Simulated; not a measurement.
AlN/ZnO (001) superlattice on AlN, mixed-anion interfaces in a 2x1 pattern (AlN and ZnO held in this type, which need not be the stable form)

A (001) superlattice of 6 double layers of AlN and 6 of ZnO (both in the zinc blende type), in-plane lattice that of AlN; at each interface one plane holds the two anions half and half, in a 2x1 pattern; the cell holds O12N12Al12Zn12 (AlN and ZnO held in this type, which need not be the stable form).

Computed with PBE (plane waves to 420 eV, PAW). No spin–orbit coupling; PBE gaps are too small against experiment. Its k-point mesh 4×8×1, Fermi–Dirac width 0.01 eV.

* **period**: 27.96 Å
* **in-plane lattice vector**: 6.227 Å
* **strain of bulk ZnO held on this lattice, in plane and along the normal**: -4.66 %, then +6.45 %
* **PBE gap of the superlattice over the mesh and listed points off it**: under 0.05 eV, but not closed; PBE makes gaps too small, and here the highest filled level at Γ also sits on few atoms, mostly N, well above the next filled one

```yaml
crystal:
  lattice:
    - [6.22693, 0.00000, 0.00000]
    - [0.00000, 3.11347, 0.00000]
    - [0.00000, 0.00000, 27.95652]
  atoms:
    - { symbol: O, position: [0.25000, 0.00000, 0.00761] }
    - { symbol: N, position: [0.75000, 0.00000, 0.00560] }
    - { symbol: Al, position: [0.25000, 0.50000, 0.04367] }
    - { symbol: Al, position: [0.75000, 0.50000, 0.04186] }
    - { symbol: N, position: [0.00171, 0.50000, 0.08206] }
    - { symbol: N, position: [0.49829, 0.50000, 0.08206] }
    - { symbol: Al, position: [0.00038, 0.00000, 0.12137] }
    - { symbol: Al, position: [0.49962, 0.00000, 0.12137] }
    - { symbol: N, position: [0.25000, 0.00000, 0.16101] }
    - { symbol: N, position: [0.75000, 0.00000, 0.16059] }
    - { symbol: Al, position: [0.25000, 0.50000, 0.20025] }
    - { symbol: Al, position: [0.75000, 0.50000, 0.20001] }
    - { symbol: N, position: [0.99937, 0.50000, 0.23955] }
    - { symbol: N, position: [0.50063, 0.50000, 0.23955] }
    - { symbol: Al, position: [0.99955, 0.00000, 0.27889] }
    - { symbol: Al, position: [0.50045, 0.00000, 0.27889] }
    - { symbol: N, position: [0.25000, 0.00000, 0.31797] }
    - { symbol: N, position: [0.75000, 0.00000, 0.31864] }
    - { symbol: Al, position: [0.25000, 0.50000, 0.35726] }
    - { symbol: Al, position: [0.75000, 0.50000, 0.35804] }
    - { symbol: N, position: [0.00307, 0.50000, 0.39705] }
    - { symbol: N, position: [0.49693, 0.50000, 0.39705] }
    - { symbol: Al, position: [0.99339, 0.00000, 0.43618] }
    - { symbol: Al, position: [0.50661, 0.00000, 0.43618] }
    - { symbol: O, position: [0.25000, 0.00000, 0.47182] }
    - { symbol: N, position: [0.75000, 0.00000, 0.47381] }
    - { symbol: Zn, position: [0.25000, 0.50000, 0.52126] }
    - { symbol: Zn, position: [0.75000, 0.50000, 0.51676] }
    - { symbol: O, position: [0.00125, 0.50000, 0.56324] }
    - { symbol: O, position: [0.49875, 0.50000, 0.56324] }
    - { symbol: Zn, position: [0.00008, 0.00000, 0.60727] }
    - { symbol: Zn, position: [0.49992, 0.00000, 0.60727] }
    - { symbol: O, position: [0.25000, 0.00000, 0.65142] }
    - { symbol: O, position: [0.75000, 0.00000, 0.65099] }
    - { symbol: Zn, position: [0.25000, 0.50000, 0.69535] }
    - { symbol: Zn, position: [0.75000, 0.50000, 0.69504] }
    - { symbol: O, position: [0.99921, 0.50000, 0.73917] }
    - { symbol: O, position: [0.50079, 0.50000, 0.73917] }
    - { symbol: Zn, position: [0.99903, 0.00000, 0.78312] }
    - { symbol: Zn, position: [0.50097, 0.00000, 0.78312] }
    - { symbol: O, position: [0.25000, 0.00000, 0.82663] }
    - { symbol: O, position: [0.75000, 0.00000, 0.82763] }
    - { symbol: Zn, position: [0.25000, 0.50000, 0.87049] }
    - { symbol: Zn, position: [0.75000, 0.50000, 0.87160] }
    - { symbol: O, position: [0.00442, 0.50000, 0.91514] }
    - { symbol: O, position: [0.49558, 0.50000, 0.91514] }
    - { symbol: Zn, position: [0.98235, 0.00000, 0.95906] }
    - { symbol: Zn, position: [0.51765, 0.00000, 0.95906] }
```
